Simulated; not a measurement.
Take Au in the fcc (Cu type) structure (space group Fm-3m, No. 225; a = 4.048 Å; relaxed with 0.1 eV smearing) as the base. Axes: x, y, z lie along the cube axes.

Computed with LDA (PAW, no SOC).

Strains are applied to the cell and any free atomic positions relax.

One change was made to it. Results:

```csv
quantity,base,after
energy relative to the base (free energy F),0 meV/atom,+3.1 meV/atom
shortest interatomic distance,2.862 Å,2.805 Å
```

Q: Which change produced these results?
(A) tensor shear ε_xy = +2.00 %
(B) tensor shear ε_xy = +1.43 %
(C) tensor shear ε_xy = +1.71 %
(D) tensor shear ε_xy = +0.57 %
(E) tensor shear ε_xy = +0.29 %

A: A, tensor shear ε_xy = +2.00 %. For comparison, the shortest interatomic distance in the other runs: tensor shear ε_xy = +0.57 % gives 2.846 Å; tensor shear ε_xy = +1.43 % gives 2.821 Å; tensor shear ε_xy = +1.71 % gives 2.813 Å; tensor shear ε_xy = +0.29 % gives 2.854 Å.

Whether these cells are dynamically stable was not tested.
